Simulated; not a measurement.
MgO under load (space group I4/mmm), the program with r2SCAN, rigid bands. Condition of this run: uniaxial stress zz = 1 GPa (compression positive) (the target of the relaxation). Band gap 5.70 eV, N_c = 5.90e18 cm⁻³ and N_v = 2.51e20 cm⁻³ at 300 K, conductivity masses along x (a = (0.00, 2.10, 2.09) Å; b = (2.10, 0.00, 2.09) Å; c = (2.10, 2.10, 0.00) Å) of 0.373 mₑ (electrons) and 2.28 mₑ (holes). Take k_BT = 0.02585 eV.

Task: Find the intrinsic carrier density and the intrinsic Fermi level.

Result: n_i = √(N_c N_v) exp(−E_g/2k_BT) = 3.85e19 × exp(−110.24) = 5.1e-29 cm⁻³. The level lies (k_BT/2) ln(N_v/N_c) = 48 meV from mid-gap (positive towards the conduction band). Each 0.1 eV added to the gap lowers n_i by a factor of 6.9.

Task: A film of it is 2 nm thick, with its normal along the direction named. Estimate the confinement energies in an infinite well.

Result: ħ²π²/(2m t²) = 0.376 eV·nm²/(m/mₑ × t²) gives 252 meV for electrons and 41.2 meV for holes, so the gap would widen to about 5.99 eV. Finite barriers and nonparabolic bands lower this, and with several valleys or bands the heaviest mass along the normal sets the lowest level, not this average.

Task: What thermal injection velocity √(2k_BT/πm) limits a ballistic channel along the direction named?

Result: 8.81e6 cm/s for electrons and 3.56e6 cm/s for holes, a ratio of √(m_h/m_e) = 2.47, for dilute carriers.

Rigid bands with the computed gap; masses take one relaxation time for all states. Spin-orbit coupling is left out.
